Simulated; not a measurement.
Band offset of GaP/GaAs (0001) on GaP by the potential line-up, from a (0001) superlattice of 6 layers of GaP and 6 of GaAs (both in the wurtzite type), in-plane lattice that of GaP strained by -1 %; the cell holds Ga12P6As6 (GaP and GaAs held in this type, which need not be the stable form). Offsets are the edge of GaAs less that of GaP.

Values marked by level come from PBE (plane waves to 420 eV, PAW); HSE06 (plane waves to 420 eV, PAW). Geometries and values that name no level are of the first. No spin–orbit coupling; PBE gaps are too small against experiment. Its k-point mesh 9×9×1, Fermi–Dirac width 0.01 eV. HSE06 ran on meshes of its own (6×6×3); its edges and gaps are taken over the mesh and over extra points off it, mostly where PBE has its edges.

```
quantity (eV)                                          GaP   GaAs
---------------------------------------------------  -----  -----
valence edge over the bulk's mean potential (HSE06)  3.217  2.152
conduction edge over the same (HSE06)                5.354  3.225
```

In the superlattice the mean electrostatic potential energy in GaAs lies +1.804 eV against that in GaP (PBE).

Task: Work out the offsets and the type of alignment.

Result: Valence: 2.152 − (3.217) + (+1.804) = +0.74 eV. Conduction: 3.225 − (5.354) + (+1.804) = -0.33 eV. The junction is type I (straddling).
